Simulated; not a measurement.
The reference is SiC in the wurtzite structure (space group P6_3mc, No. 186; a = 3.075 Å, c = 5.048 Å). Axes: x lies along a and z along c of the hexagonal cell.

Calculations: r2SCAN (plane waves to 500 eV, PAW, no spin-orbit coupling).

Free-standing slabs (4 atom(s) a layer) normal to the y axis with 15 Å of vacuum; in-plane cell held at bulk.

One change was made to it. Results:

The band gap decreases by 1.01 eV to 1.64 eV; the shortest interatomic distance shrinks by 0.156 Å to 1.727 Å; the gap character comes out as indirect, k = (0.091, 0, 0) in the run's primitive reciprocal basis → U; the smallest direct gap falls by 2.322 eV, from 4.48 eV to 2.15 eV.

Q: What was done to the base?
A. 3 layers
B. 1 layer

A: A, 3 layers. For comparison, the gap character in the other runs: 4 layers (nearly the same gap, 1.67 eV) gives indirect, k = (0.091, 0, 0) in the run's primitive reciprocal basis → X–U (80 % along); 1 layer gives indirect, Γ–X (62 % along) → U.

No phonon test of stability was made. Labels are those of the standard path for the cell's own space group.

The program is an electronic-structure code.
